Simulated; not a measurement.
Start from Mo in the bcc (W type) structure (space group Im-3m, No. 229; a = 3.130 Å; relaxed with 0.1 eV smearing).

Structures relaxed with plane-wave PAW DFT at the PBEsol level (unnamed code 420 eV), without spin-orbit coupling.

Base:

Simulated powder pattern, Cu Kα1, λ = 1.54056 Å (kinematic, ideal powder, no thermal factors, no anomalous dispersion; the 14 strongest lines at most, above 2 %, up to 2θ = 90°):

```csv
2θ (°),I/Imax (%),hkl
40.73,100,(110)
58.97,16,(200)
74.14,33,(211)
88.23,11,(220)
```

Perturbation: an isotropic linear strain of +0.50 %, atoms relaxed at fixed cell.

Q: How do the reflections move or split?

A: 
Simulated powder pattern, Cu Kα1, λ = 1.54056 Å (kinematic, ideal powder, no thermal factors, no anomalous dispersion; the 14 strongest lines at most, above 2 %, up to 2θ = 90°):

```tsv
2θ (°)	I/Imax (%)	hkl
40.52	100	(110)
58.65	16	(200)
73.71	33	(211)
87.67	11	(220)
```

The indices refer to the base's conventional cell; one index is shown for lines that coincide.

Whether these cells are dynamically stable was not tested. The final runs are not spin-polarised.
